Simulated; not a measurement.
The reference is CdSe in the zinc blende structure (space group F-43m, No. 216; a = 6.082 Å). Axes: x, y, z lie along the cube axes.

All numbers come from PBEsol, no SOC, earlier PAW set.

For the base:

| Quantity | Value |
|---|---|
| Electron mass | 0.049 mₑ (at Γ) |
| Valence-band top at Γ | 0.00, 0.00, 0.00 eV |

One thing is altered: the cell is stretched by 1.55 % along z with no lateral relaxation, atoms relaxed at fixed cell.

Q: How does this affect the electron mass and valence-band top at Γ?

A: The electron mass becomes 0.049 mₑ along z, 0.045 mₑ across (at Γ) (base: 0.049 mₑ (at Γ)); the valence-band top at Γ (three highest levels, from the VBM) changes from 0.00, 0.00, 0.00 eV to 0.00, 0.00, -0.05 eV.

The levels and masses belong to the bands next to the band gap. The cells carry an imposed strain or load. Masses are band curvatures over ±0.01 Å⁻¹ around the edge. No phonon test of stability was made.
